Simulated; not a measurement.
ZnInGaO4: response to strain

Base system: ZnInGaO₄ (space group R3m, No. 160).

```
ZnInGaO4
1.0
    1.67799     0.96879     8.70467
   -1.67799     0.96879     8.70467
    0.00000    -1.93758     8.70467
In Ga Zn O
1 1 1 4
Direct
  0.99692   0.99692   0.99692
  0.21295   0.21295   0.21295
  0.78119   0.78119   0.78119
  0.13648   0.13648   0.13648
  0.87897   0.87897   0.87897
  0.28877   0.28877   0.28877
  0.70472   0.70472   0.70472
```

Cartesian axes are those of the cell as printed.

Strains are applied to the cell and any free atomic positions relax; under biaxial strain the out-of-plane vector relaxes too.

Computed with Kohn–Sham DFT with the PBE functional, run with PAW and 420 eV plane waves, no SOC, earlier PAW set.

Candidates:
(a) tensor shear ε_xy = −2.74 %
(b) biaxial strain +0.23 %, plane normal [001], relaxed out of plane
(c) biaxial strain −4.77 %, plane normal [001], relaxed out of plane
(d) uniaxial strain ε_yy = −2.16 %

Notes on the quantities. energy relative to the base: free energy F.

Q: Order them by energy relative to the base, lowest first.

A: (b) biaxial strain +0.23 %, plane normal [001], relaxed out of plane (+0.1 meV/atom), (d) uniaxial strain ε_yy = −2.16 % (+4.2 meV/atom), (a) tensor shear ε_xy = −2.74 % (+6.2 meV/atom), (c) biaxial strain −4.77 %, plane normal [001], relaxed out of plane (+51 meV/atom)

Stability against distortions was not tested.
